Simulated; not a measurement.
```xyz
2
Lattice="3.3245 0.0000 0.0000 0.0000 3.3245 0.0000 0.0000 0.0000 15.0000" Properties=species:S:1:pos:R:3 pbc="T T T"
F      0.8311    -0.8311     7.5000
Na     2.4934     0.8311     7.5000
```

No spin polarisation.

Computed with PBE, scalar-relativistic without spin-orbit coupling. Γ-centred 10×10×1 mesh, Fermi–Dirac width 0.05 eV. The cell is a slab with vacuum along z.

**Question.** What gap character does the calculation give?

**Answer.** Indirect, M → Γ.

**Question.** What smallest direct gap does the calculation give?

**Answer.** 5.21 eV.

**Question.** Estimate the band gap.

**Answer.** 5.15 eV.

Stability against distortions was not tested. The cell was made from NaF in the rock salt structure (space group Fm-3m, No. 225) by this change: a free-standing slab of 1 layer (2 atoms, 2 a layer) is cut normal to the z axis, with 15 Å of vacuum and the in-plane cell held at bulk; forces were under the threshold from the start, so the atoms kept their bulk positions.
